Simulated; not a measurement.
The parent structure is Cu in the fcc (Cu type) structure (space group Fm-3m, No. 225).

```cif
data_Cu
_chemical_formula_sum 'Cu1'
_space_group_name_H-M_alt 'P 1'
_space_group_IT_number 1
_cell_length_a 2.51997
_cell_length_b 2.51997
_cell_length_c 2.51997
_cell_angle_alpha 60.000
_cell_angle_beta 60.000
_cell_angle_gamma 60.000
loop_
_space_group_symop_operation_xyz
  'x, y, z'
loop_
_atom_site_label
_atom_site_type_symbol
_atom_site_fract_x
_atom_site_fract_y
_atom_site_fract_z
_atom_site_occupancy
Cu1 Cu 0.00000 0.00000 0.00000 1
```

The other end (x = 1) is Au in the fcc (Cu type) structure (space group Fm-3m, No. 225): 17.02 Å³/atom, gap zero.

Method: PBEsol, PAW, cutoff 420 eV, spin-orbit coupling left out.

For the base:

```
Property            Value
---------------  --------
Volume per atom  11.32 Å³
```

It is then changed as follows: a fraction x = 0.333 of the Cu sites is given to Au, ordered in a cell of 3 atoms (starting symmetry P-3m1) and fully relaxed.

Starting cell:

```
CELL_PARAMETERS angstrom
     -1.87662     0.00000    -1.87662
      1.87662    -1.87662     0.00000
     -3.75324    -3.75324     3.75324
ATOMIC_POSITIONS crystal
  Cu 0.00000 0.00000 0.00000
  Au 0.33333 0.66667 0.66667
  Cu 0.66667 0.33333 0.33333
```

### Question
How does this affect the mixing energy?

### Answer
The mixing energy comes out as +0.06 eV/atom (to 0.01 eV only: unlike meshes or grids).

### Question
How does this affect the volume per atom?

### Answer
The volume per atom grows by 2.287 Å³ (11.32 Å³ → 13.60 Å³).

Each cell is one ordered arrangement of few atoms, which overstates ordering effects compared with a random alloy. No phonon test of stability was made. All final runs are without spin polarisation.
